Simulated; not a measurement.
A user runs the unnamed code on a sheet of TaS₂ (3 atoms in the cell) and asks whether the run is sound. The aim is a self-consistent single point with DFT, PBE, plane waves, PAW files.

Input:

Unnamed-code input:
```yaml
# TaS2
crystal:
  lattice:
    - [3.591793, 0.000000, 0.000000]
    - [-1.795896, 3.110584, 0.000000]
    - [0.000000, 0.000000, 16.920315]
  atoms:
    - { symbol: Ta, position: [0.005823, 0.007600, 0.501103] }
    - { symbol: S, position: [0.346667, 0.663000, 0.584043] }
    - { symbol: S, position: [0.647511, 0.329400, 0.414854] }
basis:
  ecutwfc: 30
kpoints:
  mp_grid: { grid: [9, 9, 1] }
hamiltonian:
  xc: pbe
  pseudopotentials: { paw: { folder: ./paw }, kind: paw }
scf:
  occupations: { method: methfessel_paxton, width: 0.01 Ry }
output:
  forces: true
  eigenvalues: true
  stress: true
```

Output, abridged:

```
WARN basis.ecutwfc = 30 eV is below the records' recommended cutoff, and the density's cutoff is lower with it unless basis.ecutrho_ratio is high enough to …
WARN dft: RAYON_NUM_THREADS=1 ignored (pool sized by the plan → 1); use --threads N
Pseudopotentials: kind: paw
Pseudopotential: Ta, paw, valence charge 13
Pseudopotential: S, paw, valence charge 6
Crystal: 3 atoms, lattice volume = 189.043 Å³
Basis set: ecut = 30 eV, 81 PW (Γ), exchange–correlation on 16×16×64 points (8 copies of the dense FFT grid, shifted against one another)
Bands: 17, of which v1, the nominal top of the filled ones, is band 13 counted from 1 (12 counted from 0)
Symmetry: 1 space group operations
Space group: P1 (ITA 1), of the structure as read, at distance tolerance 5.7e-5 Å
k-points: 41 of 81 (time reversal used)
Initial density: superposition of atomic densities (neutral atoms: chi_scale 0, normalization atom)
Initial wavefunctions: pseudopotential atomic-orbital guess
Eigensolver: davidson
Functional: x = pbe(κ = 0.804, μ = 0.2195149727645171), c = pbe(β = 0.06672455060314922)
SCF iter   1: F=—  HF=-11458.634393 eV  |F-HF|=—  |Δ(HF+E_count)|=         —  Δρ=3.02e-1  dr2=3.26e2  ethr=3.10e-3  ⟨swp⟩=4.3  Hψ=3330  notcnv=0
all-band conjugate gradients solve this SCF's bands
preconditioner: auto → LDOS
SCF iter   2: F=—  HF=-11269.117611 eV  |F-HF|=—  |Δ(HF+E_count)|=    1.90e2  S|Δr|=    0.00e0  Δρ=5.00e-2  dr2=1.49e1  ethr=3.10e-3  ⟨swp⟩=4.1  Hψ=2404  notcnv=0  defer=11
   [... lines left out ...]
SCF iter   8: F=—  HF=-11260.198789 eV  |F-HF|=—  |Δ(HF+E_count)|=   6.42e-6  S|Δr|=    0.00e0  Δρ=1.23e-4  dr2=4.67e-5  ethr=7.16e-8  ⟨swp⟩=1.0  Hψ=675  notcnv=0  defer=22
SCF iter   9: F=—  HF=-11260.198779 eV  |F-HF|=—  |Δ(HF+E_count)|=   1.01e-5  S|Δr|=    0.00e0  Δρ=5.56e-6  dr2=1.30e-7  ethr=7.16e-8  ⟨swp⟩=2.6  Hψ=1056  notcnv=0  defer=22
SCF iter  10: F=-11260.198779 eV  HF=-11260.198779 eV  |F-HF|=6.47e-9  |Δ(HF+E_count)|=   6.47e-8  S|Δr|=    0.00e0  Δρ=3.05e-6  dr2=2.24e-8  ethr=4.00e-10  ⟨swp⟩=13.6  Hψ=4998  notcnv=0
SCF 1 converged in 10 iterations: F = -11260.198779 eV  dr2 = 2.24e-8
the forces of this run sum to 3.803e-2 eV/Å along one axis, over √3 times 1.000e-2 eV/Å (the walk's relax.f_tol, or that key's default on a run that moves no …
Stability not checked (fill_not_monotonic)
Free energy (F): -11260.198779 eV
Internal energy: -11260.197101 eV  (E = F + TS)
E sigma→0 (E₀):  -11260.198359 eV
Entropy (-TS):   -0.001678 eV (-0.559 meV/atom)
Fermi energy:    -0.689698 eV
   [... lines left out ...]
  atom   3  S      3.47111831     1.93394979   -16.31331882
--- Stress (GPa, compression-positive) ---
       10.548221       7.771654      -6.693582
        7.771654      12.515118       0.495003
       -6.693582       0.495003      31.233094
  P = ⅓ Tr σ = 18.0988 GPa (180.988 kbar)
  The stress holds the Pulay correction. Without it, at fixed plane waves, as pw.x and ABINIT print it: P = -252.5064 GPa
```

### Question
Can these results be used? Check the input.

### Answer
The run is not sound. The fault is this: a cutoff meant in Ry typed as a bare number, read as eV. A bare number is read in the key's own unit, and eV, Ry (13.6 eV) and Ha (27.2 eV) lie far apart, so the setting ends up far from the one that was meant. To fix it, convert the value to the unit that the key expects. The run converged in 10 iterations without an error; against the sound input the free energy goes up by 160 eV/atom and the largest force goes from 0.517 to 19.71 eV/Å.

The sound input it was made from differs as follows (other fixes are possible):
```diff
-  ecutwfc: 30
+  ecutwfc: 30.9 Ry
```

With that input, the run converged in 9 iterations: free energy E − TS (on the zero of these files) -11740.1885 eV; Fermi level (on the code's own zero) -0.38 eV; pressure averaged over the cell with its vacuum -1.96 GPa; largest force (vector length) 0.517 eV/Å (DFT, PBE, plane waves, PAW files).

On the sound input: the starting cell was generated: these elements placed on a structure prototype, without a prior relaxation; it need not be a known phase or ordering of this composition. Its atoms were displaced at random. Spin-orbit coupling is off. Spin polarisation is off; with an odd number of electrons in the cell that forces a metal, and a magnetic state may lie lower.
